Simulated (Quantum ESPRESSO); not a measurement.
A self-consistent single point of SrGe2Ru2 (I4mm, 5 atoms in the cell) with Quantum ESPRESSO.

Computed with LDA (PZ), GBRV 1.5 ultrasoft (LDA) pseudopotentials (plane waves; Quantum ESPRESSO).

The change in words: lattice scaled by 0.98; degauss: 0.0073499 Ry → 0.0036749 Ry; K_POINTS: automatic 5 5 5 0 0 0 → automatic 6 6 6 0 0 0. Reference geometry:
```
CELL_PARAMETERS angstrom
     -2.15004     2.15004     5.14129
      2.15004    -2.15004     5.14129
      2.15004     2.15004    -5.14129
ATOMIC_POSITIONS crystal
  Sr 0.00486 0.00486 0.00000
  Ge 0.64218 0.64218 0.00000
  Ge 0.35782 0.35782 0.00000
  Ru 0.75000 0.25000 0.50000
  Ru 0.25000 0.75000 0.50000
```

Reference input (self-consistent single point, DFT, LDA (PZ), plane waves, GBRV 1.5 ultrasoft (LDA) pseudopotentials): ecutwfc = 50 Ry; ecutrho = 400 Ry; occupations = smearing; smearing = fd; degauss = 0.0073499 Ry; potentials = {Sr: sr_lda_v1.uspp.F.UPF, Ge: ge_lda_v1.4.uspp.F.UPF, Ru: ru_lda_v1.2.uspp.F.UPF}; K_POINTS = automatic 5 5 5 0 0 0; conv_thr = 1e-10 Ry; mixing_beta = 0.3. This run's input differs from it in these lines:

```diff
@@ -9,3 +9,3 @@
     ibrav = 0,
-    celldm(1) = 11.2875608541,
+    celldm(1) = 11.0618088983,
     nat = 5,
@@ -16,3 +16,3 @@
     smearing = 'fd',
-    degauss = 0.0073499,
+    degauss = 0.0036749,
 /
@@ -33,7 +33,7 @@
 K_POINTS {automatic}
-5 5 5  0 0 0
+6 6 6  0 0 0
 CELL_PARAMETERS {alat}
-  -0.3599519197     0.3599519197     0.8607376087
-   0.3599519197    -0.3599519197     0.8607376087
-   0.3599519197     0.3599519197    -0.8607376087
+  -0.3599518959     0.3599518959     0.8607376286
+   0.3599518959    -0.3599518959     0.8607376286
+   0.3599518959     0.3599518959    -0.8607376286
```

Output (repeated stretches shortened):

```
     Self-consistent Calculation

     iteration #  1     ecut=    50.00 Ry     beta= 0.30

     negative rho (up, down):  2.000E-01 0.000E+00

     total energy              =    -885.44626842 Ry
     estimated scf accuracy    <       1.30059903 Ry

     iteration #  2     ecut=    50.00 Ry     beta= 0.30

     negative rho (up, down):  1.995E-01 0.000E+00

     total energy              =    -885.39549020 Ry
     estimated scf accuracy    <       0.26014341 Ry

     iteration #  3     ecut=    50.00 Ry     beta= 0.30

     negative rho (up, down):  1.998E-01 0.000E+00

     total energy              =    -885.43865005 Ry
     estimated scf accuracy    <       0.03979595 Ry

   [... 8 blocks of this kind left out ...]

     iteration # 12     ecut=    50.00 Ry     beta= 0.30

     negative rho (up, down):  2.012E-01 0.000E+00

     total energy              =    -885.44203667 Ry
     estimated scf accuracy    <          1.2E-10 Ry

     iteration # 13     ecut=    50.00 Ry     beta= 0.30

     negative rho (up, down):  2.012E-01 0.000E+00
     End of self-consistent calculation

     the Fermi energy is    14.4805 ev

!    total energy              =    -885.44203667 Ry
     estimated scf accuracy    <          7.7E-12 Ry
     smearing contrib. (-TS)   =      -0.00126474 Ry
     internal energy E=F+TS    =    -885.44077194 Ry

     convergence has been achieved in  13 iterations

     negative rho (up, down):  2.012E-01 0.000E+00

     Forces acting on atoms (cartesian axes, Ry/au):

     atom    1 type  1   force =     0.00000000    0.00000000   -0.00880712
     atom    2 type  2   force =     0.00000000    0.00000000   -0.02540037
     atom    3 type  2   force =     0.00000000    0.00000000    0.02893813
     atom    4 type  3   force =     0.00000000   -0.00000000    0.00263468
     atom    5 type  3   force =     0.00000000    0.00000000    0.00263468

     Total force =     0.039674     Total SCF correction =     0.000004

     negative rho (up, down):  2.012E-01 0.000E+00
          total   stress  (Ry/bohr**3)                   (kbar)     P=       50.19
   0.00040154   0.00000000  -0.00000000           59.07        0.00       -0.00
   0.00000000   0.00040154  -0.00000000            0.00       59.07       -0.00
  -0.00000000  -0.00000000   0.00022040           -0.00       -0.00       32.42

   JOB DONE.
```

The run converged in 13 iterations. Against the reference run the free energy goes up by 9.6 meV/atom, the pressure goes from -3.79 to 5.02 GPa and the largest force goes from 0.181 to 0.744 eV/Å. The rise in free energy isn't the cost of compression alone: the narrower smearing also shrinks the −TS term, and the internal energy E=F+TS hardly changes between the two runs.

The starting cell comes from a database of computed structures (which also holds hypothetical and non-ambient phases and stackings), without a prior relaxation at this level. Its lattice was rescaled by up to half a per cent. One atom was moved a little off its site on purpose. For this run, on top of that: lattice scaled by 0.98. Spin polarisation is off. With a pressure of about 5 GPa the cell is away from its equilibrium volume at this level.

Cost on one core of a shared machine: roughly 2 min.
